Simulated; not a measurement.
**W3N4 with two functionals, strain tensor (xx, yy, zz, yz, xz, xy) = (+1.18, −1.86, +0.60, −1.06, +0.23, −1.10) %**

Start from W3N4 (space group Pm-3m, No. 221; a = 4.215 Å). Axes: x, y, z lie along the cube axes.

(Cell as relaxed with PBE.)

Levels (PAW): PBE (420 eV, spin-orbit coupling left out); PBEsol (420 eV, no spin-orbit coupling).

Each level relaxes its own structure.

| base | PBE | PBEsol |
|---|---|---|
| volume per atom | 10.70 Å³ | 10.43 Å³ |
| lattice parameter a | 7.966 bohr | 7.898 bohr |
| band gap | zero | zero |

One thing is altered: the symmetric strain tensor [0.0118 -0.0110 0.0023; -0.0110 -0.0186 -0.0106; 0.0023 -0.0106 0.0060], atoms relaxed at fixed cell.

| quantity | PBE | PBEsol |
|---|---|---|
| energy relative to the base (free energy F) | +13 meV/atom | [?] |
| pressure (mean of the normal stresses, compression positive) | 1.1 GPa | [?] |
| shortest interatomic distance | 3.909 bohr | [?] |
| band gap | zero | [?] |

Task: Predict the PBEsol column.

Result: 
- energy relative to the base (free energy F), PBEsol: +14 meV/atom
- pressure (mean of the normal stresses, compression positive), PBEsol: 1.2 GPa
- shortest interatomic distance, PBEsol: 3.876 bohr
- band gap, PBEsol: zero

PBE's energy relative to the base lies 0.9 meV/atom below PBEsol's; PBE's shortest interatomic distance lies 0.0336 bohr above PBEsol's (0.9 %); the two agree on the band gap. Neither level is exact; PBEsol is the comparison here, not a measurement.

Without a gap, meshes like the base's 11×11×11 leave anisotropic stresses uncertain by several tenths of a GPa, and small strain energies with them. No phonon test of stability was made. All final runs are without spin polarisation.
